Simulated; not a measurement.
Take GaN in the zinc blende structure (space group F-43m, No. 216; a = 4.498 Å) as the base. Axes: x, y, z lie along the cube axes.

Structures relaxed with PBEsol, no spin-orbit coupling.

Base:

Simulated powder pattern, Cu Kα1, λ = 1.54056 Å (kinematic, ideal powder, no thermal factors, no anomalous dispersion; the 14 strongest lines at most, above 2 %, up to 2θ = 90°):

```tsv
2θ (°)	I/Imax (%)	hkl
34.51	100	(111)
40.06	33	(200)
57.94	41	(220)
69.22	37	(311)
72.77	7.7	(222)
86.47	6.1	(400)
```

The change: uniaxial strain ε_zz = −2.00 %, all other strain components held at zero; the atoms relax in the strained cell.

Where do the lines fall after the change?


Simulated powder pattern, Cu Kα1, λ = 1.54056 Å (kinematic, ideal powder, no thermal factors, no anomalous dispersion; the 14 strongest lines at most, above 2 %, up to 2θ = 90°):

```json
[
 {"2θ (°)": "34.75", "d (Å)": "2.579", "I/Imax (%)": "100", "hkl": "(111)"},
 {"2θ (°)": "40.06", "d (Å)": "2.249", "I/Imax (%)": "22", "hkl": "(200)"},
 {"2θ (°)": "40.91", "d (Å)": "2.204", "I/Imax (%)": "10", "hkl": "(200)"},
 {"2θ (°)": "57.94", "d (Å)": "1.590", "I/Imax (%)": "14", "hkl": "(220)"},
 {"2θ (°)": "58.59", "d (Å)": "1.574", "I/Imax (%)": "27", "hkl": "(220)"},
 {"2θ (°)": "69.36", "d (Å)": "1.354", "I/Imax (%)": "25", "hkl": "(311)"},
 {"2θ (°)": "70.54", "d (Å)": "1.334", "I/Imax (%)": "12", "hkl": "(311)"},
 {"2θ (°)": "73.35", "d (Å)": "1.290", "I/Imax (%)": "7.7", "hkl": "(222)"},
 {"2θ (°)": "86.47", "d (Å)": "1.125", "I/Imax (%)": "4.2", "hkl": "(400)"}
]
```

Each line carries the index of the base's cubic line that it comes from, so lines split by the strain share an index. The (400) line splits too, like (200), but its weaker part falls below the 2 % limit and is not listed. The space group is now I-4m2 (No. 119).

Whether these cells are dynamically stable was not tested. This is not the structure that GaN has at room temperature and ambient pressure.
